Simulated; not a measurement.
# Cubic anti-perovskite Mn3GeN: uniaxial stress, 8 GPa compression along z

The reference is Mn$_{3}$GeN in the anti-perovskite structure (space group Pm-3m, No. 221; a = 3.7162 Å; ferromagnetic; an idealised cell built from the prototype; anti-perovskite Mn$_{3}$GeN itself is a known compound). Axes: x, y, z lie along the cube axes.

It is then changed as follows: uniaxial stress, 8 GPa compression along z; all other stress components relax to zero.

Calculations: unnamed code, PBEsol, PAW, cutoff 420 eV, without spin-orbit coupling. Γ-centred 13×13×13 mesh, Fermi–Dirac width 0.05 eV.

The volume per atom falls by 0.09 Å³ to 10.17 Å³ and the space group changes from Pm-3m (No. 221) to P4/mmm (No. 123). The shortest interatomic distance falls by 0.031 Å to 1.827 Å and the energy grows by 4.1 meV/atom. The band gap remains zero and the magnetic state remains ferromagnetic. The largest site moment rises by 0.12 μB to 0.77 μB and the strain response (xx, yy, zz) is (+0.39, +0.39, −1.67) % (rough).

Other magnetic orders, which the real material may have, were not ruled out. Without a gap, meshes like the base's 13×13×13 leave anisotropic stresses uncertain by several tenths of a GPa, and small strain energies with them. Beyond what the load breaks, stability against distortions was not tested.
